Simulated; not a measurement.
Starting structure for a constructed model of the (111) surface of fcc Cu, a layer of Pt in place of the third plane (bottom of the slab: a bare face, its two planes held).

```yaml
crystal:
  lattice:
    - [2.56680, 0.00000, 0.00000]
    - [-1.28340, 2.22291, 0.00000]
    - [0.00000, 0.00000, 27.00000]
  atoms:
    - { symbol: Cu, position: [0.33333, 0.66667, 0.30506] }
    - { symbol: Cu, position: [0.66667, 0.33333, 0.38268] }
    - { symbol: Cu, position: [0.00000, 0.00000, 0.46030] }
    - { symbol: Pt, position: [0.33333, 0.66667, 0.53881] }
    - { symbol: Cu, position: [0.66667, 0.33333, 0.61732] }
    - { symbol: Cu, position: [0.00000, 0.00000, 0.69494] }
```

Method: PBE (plane waves to 420 eV, PAW).

Model: 6-atom slab, 10.5 Å thick at the start with caps and adatoms (thin: gaps and levels are the slab's own), 17x17x1 mesh, Fermi-Dirac 0.1 eV, dipole correction, 2 atoms held, the rest relaxed; held to the start's symmetry, so lower structures may exist; no spin, no spin-orbit, no U. Held atoms (counted from 1): 1, 2.

### Question
Which atoms move most when this structure relaxes, how far, and what energy is gained?

### Answer
the energy falls by 0.15 eV. In PBE it is, or lies within 0.01 eV a 1x1 cell of, the lowest of the 2 structures of its composition computed so far; subsurface sites and larger cells were not tried. Moves over a fifth of the largest (Å, atoms counted from 1):

```
atom    Δx    Δy    Δz
----  ----  ----  ----
Cu5   0.00  0.00  0.29
Cu6   0.00  0.00  0.26
Pt4   0.00  0.00  0.14
```

Path of the relaxation:

| step | E − E_final (eV) | largest force component (eV/Å) |
|---|---|---|
| 1 | 0.152 | 1.158 |
| 2 | 0.013 | 0.304 |
| 3 | 0.000 | 0.040 |
| 4 | 0.000 | 0.006 |
